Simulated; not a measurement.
# Si on the 1x1 (111) surface of fcc Al, one in a 2x2 cell, started at the site 'bridge Al-Al (span 2.9 Å)'

Method: PBE (plane waves to 420 eV, PAW).

Set-up: 17 atoms, 7.0 Å thick at the start under the adsorbate (thin: gaps and levels are the slab's own); mesh 6x6x1; 0.1 eV smearing; dipole correction on; 8 atoms held, the rest relaxed; held to the start's symmetry, so lower structures may exist; spin-polarised, no spin-orbit, no U, no dispersion correction. The starting moment vanished. At the end it is bonded to 2 Al. In PBE this state lies 0.10 eV over the lowest of the starts that converged ('hollow Al-Al-Al over Al at depth 2.3 Å').

```json
{
  "adsorption_energy_against_bulk_silicon_per_atom_(not_a_free_atom)": "0.72 eV",
  "work_function_of_the_top_face": "4.62 eV",
  "change_of_the_work_function": "0.59 eV",
  "change_of_the_step_from_the_bottom_to_the_top_vacuum_level_against_the_clean_slab": "0.69 eV",
  "energy_released_by_relaxation": "0.25 eV",
  "height of the binding atom over the mean of the host atoms within 0.3 Å of the top one": "1.697 Å",
  "magnetic_moment_of_the_cell": "0.00 μB",
  "nearest_host_atoms_of_the_binding_atom": "Al at 2.41 Å, Al at 2.41 Å, Al at 2.78 Å",
  "largest_move_of_a_host_atom": "0.21 Å",
  "cost": "about 5 core-minutes (a rough figure)"
}
```

A negative adsorption energy means that the adsorbate is more stable on the surface than in its reference.
